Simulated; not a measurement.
Start from ZrSe2 in the CdI2 type structure (space group P-3m1, No. 164; a = 3.735 Å, c = 6.032 Å; layered, stacked along the Cartesian z axis). Axes: x lies along a and z along c of the hexagonal cell.

Structures relaxed with PBE-D3(BJ) (plane waves to 420 eV, PAW, no spin-orbit coupling).

Base:

Simulated powder pattern, Cu Kα, λ = 1.54184 Å (kinematic, ideal powder, no thermal factors, no anomalous dispersion; the 14 strongest lines at most, above 2 %, up to 2θ = 90°):

```tsv
2θ (°)	I/Imax (%)	hkl
14.69	22	(001)
31.38	100	(011)
40.91	50	(102)
48.76	31	(110)
51.21	5.2	(111)
53.68	17	(103)
59.14	16	(201)
65.49	12	(022)
68.58	6.6	(113)
75.43	6.0	(023)
80.09	13	(121)
82.16	13	(114)
85.75	12	(212)
86.01	6.2	(015)
```

The change: uniaxial strain ε_yy = −1.66 %, all other strain components held at zero; the atoms relax in the strained cell.

Task: How do the reflections move or split?

Result: 
Simulated powder pattern, Cu Kα, λ = 1.54184 Å (kinematic, ideal powder, no thermal factors, no anomalous dispersion; the 14 strongest lines at most, above 2 %, up to 2θ = 90°):

| 2θ (°) | d (Å) | I/Imax (%) | hkl |
|---|---|---|---|
| 14.69 | 6.032 | 32 | (001) |
| 31.49 | 2.841 | 100 | (1 0 -1) |
| 31.80 | 2.814 | 49 | (011) |
| 41.00 | 2.201 | 50 | (102) |
| 41.25 | 2.189 | 24 | (0 1 -2) |
| 48.76 | 1.868 | 16 | (2 -1 0) |
| 49.42 | 1.844 | 30 | (110) |
| 53.75 | 1.706 | 16 | (103) |
| 53.95 | 1.700 | 8.1 | (0 1 -3) |
| 59.40 | 1.556 | 16 | (201) |
| 60.17 | 1.538 | 7.5 | (0 2 -1) |
| 65.73 | 1.421 | 12 | (2 0 -2) |
| 69.12 | 1.359 | 7.2 | (113) |
| 82.66 | 1.167 | 12 | (1 1 -4) |

The indices refer to the base's conventional cell; one index is shown for lines that coincide. The space group is now C2/m (No. 12).

Whether these cells are dynamically stable was not tested. All final runs are without spin polarisation. Gaps under 0.05 eV, about the width of the smearing, are given as zero.

The program is a first-principles code.
